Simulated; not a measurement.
Band offsets of CdS less ZnSe at a (001) junction, both in the zinc blende type (CdS held in this type, which need not be the stable form) on the lattice of ZnSe, left-cation interfaces, from a 6/6 superlattice relaxed at PBE. Every level ran on that geometry; hybrids on coarser meshes.

Methods: PBE (plane waves to 420 eV, PAW); HSE06 (plane waves to 420 eV, PAW). Geometries and values that name no level are of the first. No spin–orbit coupling; PBE gaps are too small against experiment. Its k-point mesh 6×6×1, Fermi–Dirac width 0.01 eV. HSE06 ran on meshes of its own (5×5×4, 5×5×3, 4×4×1); its edges and gaps are taken over the mesh and over extra points off it, mostly where PBE has its edges.

```tsv
level	valence offset (eV)	conduction offset (eV)	alignment
PBE	-0.34	-0.50	type II
HSE06 edges, PBE line-up	___	___	___
HSE06	___	___	–
```

**Question.** What belongs in the gaps?

**Answer.** 
- HSE06 edges, PBE line-up, valence offset (eV): -0.35
- HSE06 edges, PBE line-up, conduction offset (eV): -0.60
- HSE06 edges, PBE line-up, alignment: type II
- HSE06, valence offset (eV): -0.42
- HSE06, conduction offset (eV): -0.67

Against the last row, PBE's valence offset differs by +0.08 eV and its conduction offset by +0.17 eV (PBE less that row).
